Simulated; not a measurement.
Rock-salt PrS, treated with PBE-D4 (PAW).

Run with plane-wave cutoff 500 eV, spin-polarised start, scalar-relativistic PAW data made under PBE.

Computed at the level's own relaxed cell.

Give the computed equilibrium volume per atom and equilibrium lattice constant a.


* **equilibrium volume per atom**: 23.12 Å³/atom
* **equilibrium lattice constant a**: 5.698 Å

Note: the magnetic order was assumed, not searched for or taken from measurement; the 4f shell is treated without U or exact exchange, so its levels and filling can be wrong.

Spin–orbit coupling is not included.

Computed values are for the static lattice.

The program is a quantum-chemistry and plane-wave code.
